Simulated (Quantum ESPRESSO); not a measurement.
Output of a Quantum ESPRESSO run (abridged):

```
     G-vector sticks info
     --------------------
     sticks:   dense  smooth     PW     G-vecs:    dense   smooth      PW
     Sum        1667    1667    495                37331    37331    6125

     bravais-lattice index     =            5
     lattice parameter (alat)  =       9.4543  a.u.
     unit-cell volume          =     323.2721 (a.u.)^3
     number of atoms/cell      =            4
     number of atomic types    =            3
     number of electrons       =        24.00
     number of Kohn-Sham states=           16
     kinetic-energy cutoff     =      90.0000  Ry
     charge density cutoff     =     360.0000  Ry
     scf convergence threshold =      1.0E-08
     mixing beta               =       0.5000
     number of iterations used =            8  plain     mixing
     Exchange-correlation= SLA  PW   NOGX NOGC
                           (   1   4   0   0   0   0   0)

     crystal axes: (cart. coord. in units of alat)
               a(1) = (   0.347193  -0.200452   0.916120 )
               a(2) = (   0.000000   0.400904   0.916120 )
               a(3) = (  -0.347193  -0.200452   0.916120 )

     reciprocal axes: (cart. coord. in units 2 pi/alat)
               b(1) = (  1.440122 -0.831455  0.363853 )
               b(2) = (  0.000000  1.662909  0.363853 )
               b(3) = ( -1.440122 -0.831455  0.363853 )

     ./H.upf
     Pseudo is Norm-conserving, Zval =  1.0
     Using radial grid of 1180 points,  3 beta functions with:

     ./F.upf
     Pseudo is Norm-conserving + core correction, Zval =  7.0
     Using radial grid of  824 points,  5 beta functions with:

     ./Na.upf
     Pseudo is Norm-conserving, Zval =  9.0
     Using radial grid of 1968 points,  4 beta functions with:

     atomic species   valence    mass     pseudopotential
     H                 1.00     1.00800     H ( 1.00)
     F                 7.00    18.99840     F ( 1.00)
     Na                9.00    22.98980     Na( 1.00)

     12 Sym. Ops., with inversion, found

   Cartesian axes

     site n.     atom                  positions (alat units)
         1        H      tau(   1) = (   0.0000000   0.0000000   1.3741802  )
         2        F      tau(   2) = (   0.0000000   0.0000000   1.1477153  )
         3        F      tau(   3) = (   0.0000000   0.0000000   1.6006451  )
         4        Na     tau(   4) = (   0.0000000   0.0000000   0.0000000  )

     number of k points=    32  Gaussian smearing, width (Ry)=  0.0073
                       cart. coord. in units 2pi/alat
        k(    1) = (   0.0000000   0.0000000   0.0000000), wk =   0.0092593
        k(    2) = (  -0.2400203  -0.1385758   0.0606422), wk =   0.0555556
        k(    3) = (  -0.4800406  -0.2771515   0.1212844), wk =   0.0555556
   [... 29 lines left out ...]

     Dense  grid:    37331 G-vectors     FFT dimensions: (  60,  60,  60)

     Initial potential from superposition of free atoms

     starting charge      23.9944, renormalised to      24.0000

     Self-consistent Calculation

     iteration #  1     ecut=    90.00 Ry     beta= 0.50
     Davidson diagonalization with overlap
     ethr =  1.00E-02,  avg # of iterations =  5.2

     total energy              =    -190.93583148 Ry
     estimated scf accuracy    <       0.27608466 Ry

     iteration #  2     ecut=    90.00 Ry     beta= 0.50
     Davidson diagonalization with overlap
     ethr =  1.15E-03,  avg # of iterations =  2.1

     total energy              =    -191.00847930 Ry
     estimated scf accuracy    <       0.02959774 Ry

     iteration #  3     ecut=    90.00 Ry     beta= 0.50
     Davidson diagonalization with overlap
     ethr =  1.23E-04,  avg # of iterations =  2.5

     total energy              =    -191.01162390 Ry
     estimated scf accuracy    <       0.00299774 Ry

   [... 4 blocks of this kind left out ...]

     iteration #  8     ecut=    90.00 Ry     beta= 0.50
     Davidson diagonalization with overlap
     ethr =  5.08E-11,  avg # of iterations =  2.8

     total energy              =    -191.01183252 Ry
     estimated scf accuracy    <       0.00000001 Ry

     iteration #  9     ecut=    90.00 Ry     beta= 0.50
     Davidson diagonalization with overlap
     ethr =  4.20E-11,  avg # of iterations =  2.0

     End of self-consistent calculation

          k = 0.0000 0.0000 0.0000 (  4617 PWs)   bands (ev):

   -47.9696 -22.2295 -21.1852 -20.4601 -20.4601 -20.1402  -7.0993  -2.6537
    -2.6537  -2.3635  -2.3635  -2.3390   4.4951  10.7654  11.8876  15.5483

          k =-0.2400-0.1386 0.0606 (  4649 PWs)   bands (ev):

   -47.9684 -22.2394 -21.1256 -20.4647 -20.4371 -20.2012  -7.0112  -2.9848
    -2.6959  -2.5231  -2.3878  -2.3020   5.2207  10.9281  12.2349  14.2380

   [... 30 blocks of this kind left out ...]

     the Fermi energy is     1.0400 ev

!    total energy              =    -191.01183252 Ry
     estimated scf accuracy    <          9.6E-10 Ry
     smearing contrib. (-TS)   =      -0.00000000 Ry
     internal energy E=F+TS    =    -191.01183252 Ry

     The total energy is F=E-TS. E is the sum of the following terms:
     one-electron contribution =    -127.06083808 Ry
     hartree contribution      =      72.35956844 Ry
     xc contribution           =     -35.73345470 Ry
     ewald contribution        =    -100.57710818 Ry

     convergence has been achieved in   9 iterations

     Forces acting on atoms (cartesian axes, Ry/au):

     atom    1 type  1   force =    -0.00000000   -0.00000000   -0.00000000
     atom    2 type  2   force =     0.00000000    0.00000000   -0.01175770
     atom    3 type  2   force =     0.00000000    0.00000000    0.01175770
     atom    4 type  3   force =     0.00000000    0.00000000    0.00000000

     Total force =     0.016628     Total SCF correction =     0.000061

          total   stress  (Ry/bohr**3)                   (kbar)     P=      -25.58
  -0.00020024  -0.00000000   0.00000000          -29.46       -0.00        0.00
   0.00000000  -0.00020024  -0.00000000            0.00      -29.46       -0.00
  -0.00000000  -0.00000000  -0.00012112           -0.00       -0.00      -17.82

   JOB DONE.
```

### Question
What input produced this log?

### Answer
Other spellings and defaults could give the same log, and not every line can be read from it. The input that was run (DFT, LDA (PW92), plane waves, PseudoDojo standard norm-conserving (LDA) pseudopotentials):

```fortran
&CONTROL
    calculation = 'scf',
    prefix = 'run',
    outdir = './work',
    pseudo_dir = './',
    tprnfor = .true.,
    tstress = .true.,
/
&SYSTEM
    ibrav = 5,
    celldm(1) = 9.454266572,
    celldm(4) = 0.75891419328,
    nat = 4,
    ntyp = 3,
    ecutwfc = 90,
    occupations = 'smearing',
    smearing = 'gauss',
    degauss = 0.0073499,
/
&ELECTRONS
    conv_thr = 1e-8,
    mixing_beta = 0.5,
/
ATOMIC_SPECIES
H      1.0080  H.upf
F     18.9984  F.upf
Na    22.9898  Na.upf
ATOMIC_POSITIONS {angstrom}
H     0.000000000    0.000000000    6.874999500
F     0.000000000    0.000000000    5.741999582
F     0.000000000    0.000000000    8.007999418
Na    0.000000000    0.000000000    0.000000000
K_POINTS {automatic}
6 6 6  0 0 0
```

The starting cell comes from a database of published, mostly measured structures (it also holds non-ambient and calculated ones), without a prior relaxation at this level.
